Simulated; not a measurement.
The starting structures come from a database of crystals and need not be the phases stable at ambient conditions.

 Where the default PAW files enter, the runs use the earlier of the program's two default sets.

Consider the following.

```
CELL_PARAMETERS angstrom
      4.00239     0.00000     0.00000
     -2.00120     3.46617     0.00000
      0.00000     0.00000     6.57780
ATOMIC_POSITIONS crystal
  Al 0.33333 0.66667 0.00068
  Al 0.66667 0.33333 0.50068
  As 0.33333 0.66667 0.37532
  As 0.66667 0.33333 0.87532
```

Space group of this cell: P6_3mc, wurtzite. The cell is taken as given.

All values below come from PBEsol (plane waves, PAW).

The current runs along the normal of the first two printed vectors; no spin-orbit coupling. Scaled by the factor s: all lengths (ions clamped). Meshes 12×12×6 and 12×12 across the current in all rows.

```csv
s,mean pressure (GPa),slowest mid-gap decay constant κ (1/Å)
0.98,5.1,?
1.00,0.1,0.108
1.02,-3.7,0.089
```

Problem. Take the slope of the slowest mid-gap decay constant κ against ln s from the two given rows, extrapolate to s = 0.98, and say what the run there gives.

Solution. Slope = (0.089 − 0.108) / ln 1.02 = -0.959 1/Å. The line gives 0.108 + (-0.959) × ln 0.98 = 0.127 1/Å. The run gives 0.123 1/Å, 0.004 1/Å under the line, 23 % of the predicted step.
